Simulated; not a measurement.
Base system: ZnGeP₂ in the chalcopyrite structure (space group I-42d, No. 122; a = 5.4242 Å, c = 10.7096 Å). Axes: x, y, z lie along a, b, c of the conventional cell.

One thing is altered: compressive biaxial strain of 0.56 % in the plane normal to [001], as in epitaxy on a mismatched substrate; the out-of-plane cell vector and the atoms relax.

Levels (PAW, earlier PAW set): PBEsol (420 eV, no spin-orbit coupling); HSE06 (420 eV, no SOC).

The geometry is relaxed with PBEsol.

| Quantity | Value |
|---|---|
| PBEsol lowest conduction level above the VBM at special points | M 1.16 eV; X 1.20 eV; S 1.32 eV; Γ 1.32 eV |

With HSE06 at the same geometry, the lowest conduction level above the VBM at special points becomes M 1.96 eV; X 2.10 eV; S 2.12 eV; Γ 2.09 eV (PBEsol: M 1.16 eV; X 1.20 eV; S 1.32 eV; Γ 1.32 eV).

Single points use the geometry relaxed with PBEsol. The conduction band minimum lies at none of the listed points but on the line from M to S, so the gap is smaller than any of these levels: 1.08 eV with PBEsol and 1.86 eV with HSE06. The hybrid gap comes from the SCF mesh plus the semilocal run's edge points and a few special points and is an upper bound. The levels and masses belong to the bands next to the band gap. No phonon test of stability was made.
